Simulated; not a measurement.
A 107-atom cell of Al vacancy + In on the Al site in fcc Al, charge 0, off equilibrium (a step of a relaxation). All values below come from PBE, PAW (plane waves to 420 eV). 4×4×4 shifted k-points, no spin polarisation. The relaxation began from host sites. No random moves were made, so the site's symmetry is held.

```
107
Lattice="12.126 0.000 0.000 0.000 12.126 0.000 0.000 0.000 12.126" Properties=species:S:1:pos:R:3 pbc="T T T"
In     0.000     2.021     2.021
Al     2.021     0.000     2.021
Al     2.021     2.021     0.000
Al     0.000     0.000     4.042
Al     0.000     2.021     6.063
Al     2.021     0.000     6.063
Al     2.021     2.021     4.042
Al     0.000     0.000     8.084
Al     0.000     2.021    10.105
Al     2.021     0.000    10.105
Al     2.021     2.021     8.084
Al     0.000     4.042     0.000
Al     0.000     6.063     2.021
Al     2.021     4.042     2.021
Al     2.021     6.063     0.000
Al     0.000     4.042     4.042
Al     0.000     6.063     6.063
Al     2.021     4.042     6.063
Al     2.021     6.063     4.042
Al     0.000     4.042     8.084
Al     0.000     6.063    10.105
Al     2.021     4.042    10.105
Al     2.021     6.063     8.084
Al     0.000     8.084     0.000
Al     0.000    10.105     2.021
Al     2.021     8.084     2.021
Al     2.021    10.105     0.000
Al     0.000     8.084     4.042
Al     0.000    10.105     6.063
Al     2.021     8.084     6.063
Al     2.021    10.105     4.042
Al     0.000     8.084     8.084
Al     0.000    10.105    10.105
Al     2.021     8.084    10.105
Al     2.021    10.105     8.084
Al     4.042     0.000     0.000
Al     4.042     2.021     2.021
Al     6.063     0.000     2.021
Al     6.063     2.021     0.000
Al     4.042     0.000     4.042
Al     4.042     2.021     6.063
Al     6.063     0.000     6.063
Al     6.063     2.021     4.042
Al     4.042     0.000     8.084
Al     4.042     2.021    10.105
Al     6.063     0.000    10.105
Al     6.063     2.021     8.084
Al     4.042     4.042     0.000
Al     4.042     6.063     2.021
Al     6.063     4.042     2.021
Al     6.063     6.063     0.000
Al     4.042     4.042     4.042
Al     4.042     6.063     6.063
Al     6.063     4.042     6.063
Al     6.063     6.063     4.042
Al     4.042     4.042     8.084
Al     4.042     6.063    10.105
Al     6.063     4.042    10.105
Al     6.063     6.063     8.084
Al     4.042     8.084     0.000
Al     4.042    10.105     2.021
Al     6.063     8.084     2.021
Al     6.063    10.105     0.000
Al     4.042     8.084     4.042
Al     4.042    10.105     6.063
Al     6.063     8.084     6.063
Al     6.063    10.105     4.042
Al     4.042     8.084     8.084
Al     4.042    10.105    10.105
Al     6.063     8.084    10.105
Al     6.063    10.105     8.084
Al     8.084     0.000     0.000
Al     8.084     2.021     2.021
Al    10.105     0.000     2.021
Al    10.105     2.021     0.000
Al     8.084     0.000     4.042
Al     8.084     2.021     6.063
Al    10.105     0.000     6.063
Al    10.105     2.021     4.042
Al     8.084     0.000     8.084
Al     8.084     2.021    10.105
Al    10.105     0.000    10.105
Al    10.105     2.021     8.084
Al     8.084     4.042     0.000
Al     8.084     6.063     2.021
Al    10.105     4.042     2.021
Al    10.105     6.063     0.000
Al     8.084     4.042     4.042
Al     8.084     6.063     6.063
Al    10.105     4.042     6.063
Al    10.105     6.063     4.042
Al     8.084     4.042     8.084
Al     8.084     6.063    10.105
Al    10.105     4.042    10.105
Al    10.105     6.063     8.084
Al     8.084     8.084     0.000
Al     8.084    10.105     2.021
Al    10.105     8.084     2.021
Al    10.105    10.105     0.000
Al     8.084     8.084     4.042
Al     8.084    10.105     6.063
Al    10.105     8.084     6.063
Al    10.105    10.105     4.042
Al     8.084     8.084     8.084
Al     8.084    10.105    10.105
Al    10.105     8.084    10.105
Al    10.105    10.105     8.084
```

Problem. Which atoms (counted from 1) feel the largest forces, and how much energy is released by the end of this relaxation?

Solution. 
```
atom     Fx     Fy     Fz  size (eV/Å)
----  -----  -----  -----  -----------
In1    0.00  -0.55  -0.55         0.77
Al14   0.34   0.34   0.01         0.48
Al86  -0.34   0.34   0.01         0.48
Al7    0.34   0.01   0.34         0.48
Al79  -0.34   0.01   0.34         0.48
```
Relaxation lowers the energy by 0.27 eV.
